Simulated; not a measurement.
A self-consistent single point of CsLuS2 (R3m, 4 atoms in the cell) with the unnamed code.

Computed with PBEsol, default PAW files made with PBE (plane waves; the unnamed code).

The change in words: lattice scaled by 0.98; kpoints.mp_grid.grid: 7 7 7 → 14 14 14. Reference geometry:
```
CsLuS2
1.0
    1.98803     1.14779     8.02099
   -1.98803     1.14779     8.02099
    0.00000    -2.29558     8.02099
Cs Lu S
1 1 2
Direct
  0.00208   0.00208   0.00208
  0.50000   0.50000   0.50000
  0.77409   0.77409   0.77409
  0.22591   0.22591   0.22591
```

Reference input (self-consistent single point, DFT, PBEsol, plane waves, default PAW files made with PBE): basis.ecutwfc = 420 eV; kpoints.mp_grid.grid = 7 7 7; hamiltonian.xc = pbesol; hamiltonian.pseudopotentials = {kind: paw} (the program's default PAW files); scf.occupations.method = fixed. This run's input differs from it in these lines:

Unnamed-code input:
```diff
@@ -3,10 +3,10 @@
   lattice:
-    - [1.98803300, 1.14779100, 8.02099500]
-    - [-1.98803300, 1.14779100, 8.02099500]
-    - [0.00000000, -2.29558300, 8.02099500]
+    - [1.94827200, 1.12483500, 7.86057500]
+    - [-1.94827200, 1.12483500, 7.86057500]
+    - [0.00000000, -2.24967100, 7.86057500]
   atoms:
-    - { symbol: Cs, position_ang: [-0.00000000, -0.00000000, 0.05000288] }
-    - { symbol: Lu, position_ang: [0.00000000, -0.00000050, 12.03149250] }
-    - { symbol: S, position_ang: [-0.00000000, -0.00000077, 18.62684387] }
-    - { symbol: S, position_ang: [-0.00000000, -0.00000023, 5.43614113] }
+    - { symbol: Cs, position_ang: [-0.00000000, -0.00000000, 0.04900282] }
+    - { symbol: Lu, position_ang: [0.00000000, -0.00000050, 11.79086250] }
+    - { symbol: S, position_ang: [0.00000000, -0.00000077, 18.25430676] }
+    - { symbol: S, position_ang: [-0.00000000, -0.00000023, 5.32741824] }
 basis:
@@ -14,3 +14,3 @@
 kpoints:
-  mp_grid: { grid: [7, 7, 7] }
+  mp_grid: { grid: [14, 14, 14] }
 hamiltonian:
```

Output, abridged:

```
SCF iter   1: F=—  HF=-21974.419294 eV  |F-HF|=—  |Δ(HF+E_count)|=         —  Δρ=4.49e-3  dr2=3.59e-2  ethr=1.77e-3  ⟨swp⟩=5.7  Hψ=34515  notcnv=0  defer=659
all-band conjugate gradients solve this SCF's bands
preconditioner: auto → Resta (q_TF=auto, 2.384 Å⁻¹)
SCF iter   2: F=—  HF=-21974.408683 eV  |F-HF|=—  |Δ(HF+E_count)|=   1.06e-2  Δρ=1.90e-3  dr2=6.21e-3  ethr=7.79e-5  ⟨swp⟩=3.1  Hψ=18070  notcnv=0  defer=857
   [... lines left out ...]
SCF iter   5: F=—  HF=-21974.407719 eV  |F-HF|=—  |Δ(HF+E_count)|=   2.75e-5  Δρ=1.24e-4  dr2=2.87e-5  ethr=3.74e-7  ⟨swp⟩=2.0  Hψ=11803  notcnv=0  defer=838
SCF iter   6: F=—  HF=-21974.407711 eV  |F-HF|=—  |Δ(HF+E_count)|=   8.57e-6  Δρ=3.98e-5  dr2=1.90e-6  ethr=6.25e-8  ⟨swp⟩=2.0  Hψ=13662  notcnv=0  defer=355
SCF iter   7: F=—  HF=-21974.407713 eV  |F-HF|=—  |Δ(HF+E_count)|=   2.16e-6  Δρ=1.02e-5  dr2=1.49e-7  ethr=4.12e-9  ⟨swp⟩=2.0  Hψ=13804  notcnv=0  defer=397
SCF iter   8: F=-21974.407713 eV  HF=-21974.407713 eV  |F-HF|=7.41e-9  |Δ(HF+E_count)|=   7.47e-8  Δρ=2.68e-6  dr2=8.67e-9  ethr=2.17e-10  ⟨swp⟩=15.4  Hψ=67728  notcnv=0
SCF 1 converged in 8 iterations: F = -21974.407713 eV  dr2 = 8.67e-9
Free energy (F): -21974.407713 eV
Internal energy: -21974.407713 eV  (E = F + TS)
E sigma→0 (E₀):  -21974.407713 eV
Fermi energy:    8.388586 eV
--- Forces (eV/Å), atoms counted from 1 ---
  atom   1  Cs     0.00000000     0.00000000    -0.17357590
  atom   2  Lu     0.00000000    -0.00000000     0.13771317
  atom   3  S      0.00000000     0.00000001    -0.40751315
  atom   4  S      0.00000000    -0.00000001     0.44337461
--- Stress (GPa, compression-positive) ---
        2.566668       0.000000       0.000000
        0.000000       2.566668       0.000000
        0.000000       0.000000       2.153656
  P = ⅓ Tr σ = 2.4290 GPa (24.290 kbar)
  The stress holds the Pulay correction. Without it, at fixed plane waves, as pw.x and ABINIT print it: P = 2.4101 GPa
```

The run converged in 8 iterations. Against the reference run the free energy rises by 5.9 meV/atom, the pressure goes from -1.04 to 2.43 GPa, the largest force goes from 0.135 to 0.443 eV/Å and the gap on the mesh goes from 1.950 to 1.723 eV. The gap's fall can't be put down to compression alone, since the even 14 14 14 mesh holds zone-boundary points that the odd 7 7 7 mesh misses.

The starting cell comes from a database of computed structures (which also holds hypothetical and non-ambient phases and stackings), without a prior relaxation at this level. Its lattice was rescaled by up to half a per cent. One atom was moved a little off its site on purpose. For this run, on top of that: lattice scaled by 0.98. Spin-orbit coupling is off. The unnamed code's pressure includes its estimate of the finite-basis (Pulay) stress.

Cost on one core of a shared machine: roughly 80 s.
